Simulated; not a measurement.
A self-consistent single point of Ta (Im-3m, 1 atom in the cell) with the unnamed code.

Method: PBE (plane waves, PAW; the unnamed code).

```yaml
crystal:
  lattice:
    - [-1.65825, 1.65825, 1.65825]
    - [1.65825, -1.65825, 1.65825]
    - [1.65825, 1.65825, -1.65825]
  atoms:
    - { symbol: Ta, position: [0.00000, 0.00000, 0.00000] }
```

Reference input (self-consistent single point, DFT, PBE, plane waves, default PAW files): basis.ecutwfc = 420 eV; kpoints.mp_grid.grid = 14 14 14; hamiltonian.xc = pbe; hamiltonian.pseudopotentials = {kind: paw} (the program's default PAW files); scf.occupations.method = gaussian; scf.occupations.width = 0.1 eV. This run's input differs from it in these lines:

Unnamed-code input:
```diff
@@ -11,3 +11,3 @@
 kpoints:
-  mp_grid: { grid: [14, 14, 14] }
+  mp_grid: { grid: [7, 7, 7] }
 hamiltonian:
@@ -16,3 +16,3 @@
 scf:
-  occupations: { method: gaussian, width: 0.1 eV }
+  occupations: { method: tetrahedron }
 output:
```

Log, with long lists cut:

```
SCF iter   1: F=—  HF=-9932.281703 eV  |F-HF|=—  |Δ(HF+E_count)|=         —  Δρ=2.33e-3  dr2=3.63e-4  ethr=1.77e-3  ⟨swp⟩=6.0  Hψ=1272  notcnv=0
all-band conjugate gradients solve this SCF's bands
preconditioner: auto → none
SCF iter   2: F=—  HF=-9932.281845 eV  |F-HF|=—  |Δ(HF+E_count)|=   1.42e-4  Δρ=1.16e-3  dr2=9.60e-5  ethr=2.79e-6  ⟨swp⟩=2.4  Hψ=588  notcnv=0  defer=2
SCF iter   3: F=—  HF=-9932.281925 eV  |F-HF|=—  |Δ(HF+E_count)|=   7.96e-5  Δρ=2.26e-4  dr2=3.39e-6  ethr=7.39e-7  ⟨swp⟩=3.0  Hψ=426  notcnv=0  defer=2
   [... lines left out ...]
SCF iter   5: F=—  HF=-9932.281928 eV  |F-HF|=—  |Δ(HF+E_count)|=   1.85e-6  Δρ=4.63e-5  dr2=1.11e-7  ethr=7.69e-10  ⟨swp⟩=4.0  Hψ=626  notcnv=0
SCF iter   6: F=-9932.281925 eV  HF=-9932.281925 eV  |F-HF|=8.95e-10  |Δ(HF+E_count)|=   2.14e-6  Δρ=5.97e-6  dr2=1.98e-9  ethr=7.69e-10  ⟨swp⟩=4.0  Hψ=632  notcnv=0
the band table was not solved further: it holds the bands as the self-consistency loop left them (on a frozen-density pass, as that pass's own solve left …
SCF 1 converged in 6 iterations: F = -9932.281925 eV  dr2 = 1.98e-9
Stability not checked (fill_not_monotonic)
Free energy (F): -9932.281925 eV
Internal energy: -9932.280068 eV  (E = F + TS)
E sigma→0 (E₀):  -9932.281925 eV
Entropy (-TS):   -0.001857 eV (-1.857 meV/atom)
Fermi energy:    18.331804 eV
--- Forces (eV/Å), atoms counted from 1 ---
  atom   1  Ta    -0.00000000    -0.00000000    -0.00000000
--- Stress (GPa, compression-positive) ---
        0.345268       0.000000      -0.000000
       -0.000000       0.345268       0.000000
       -0.000000       0.000000       0.345268
  P = ⅓ Tr σ = 0.3453 GPa (3.453 kbar)
  The stress holds the Pulay correction. Without it, at fixed plane waves, as pw.x and ABINIT print it: P = 0.2884 GPa
```

The run converged in 6 iterations. Against the reference run the free energy goes down by 22.1 meV/atom and the pressure hardly changes (0.42 to 0.35 GPa).

The starting cell has typed, rounded lattice constants, without a prior relaxation at this level. Its lattice was rescaled by up to half a per cent. Spin polarisation is off. The unnamed code's pressure includes its estimate of the finite-basis (Pulay) stress.
